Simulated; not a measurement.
Band offsets of CdTe less MgTe at a (111) junction, both in the zinc blende type (MgTe held in this type, which need not be the stable form) on the lattice of CdTe, plain interfaces, from a 4/5 superlattice relaxed at PBE. Every level ran on that geometry; hybrids on coarser meshes.

Levels used, each named beside its values: PBE (plane waves to 420 eV, PAW); PBE with spin-orbit coupling (plane waves to 420 eV, PAW); HSE06 (plane waves to 420 eV, PAW); HSE06 with spin-orbit coupling (plane waves to 420 eV, PAW). Geometries and values that name no level are of the first. Values not marked SOC have no spin–orbit coupling. Its k-point mesh 6×6×1, Fermi–Dirac width 0.01 eV. HSE06 ran on meshes of its own (6×6×2, 6×6×1); its edges and gaps are taken over the mesh and over extra points off it, mostly where PBE has its edges.

| level | valence offset (eV) | conduction offset (eV) | alignment |
|---|---|---|---|
| PBE | +0.46 | -1.08 | type I |
| PBE+SOC | +0.52 | -1.07 | type I |
| HSE06 edges, PBE line-up | [?] | [?] | [?] |
| HSE06 | [?] | [?] | – |
| HSE06+SOC | [?] | [?] | [?] |

Problem. Some entries are withheld; supply them.

Solution. 
- HSE06 edges, PBE line-up, valence offset (eV): +0.51
- HSE06 edges, PBE line-up, conduction offset (eV): -1.03
- HSE06 edges, PBE line-up, alignment: type I
- HSE06, valence offset (eV): +0.48
- HSE06, conduction offset (eV): -1.05
- HSE06+SOC, valence offset (eV): +0.55
- HSE06+SOC, conduction offset (eV): -1.04
- HSE06+SOC, alignment: type I

Against the last row, PBE's valence offset differs by -0.09 eV and its conduction offset by -0.04 eV (PBE less that row).
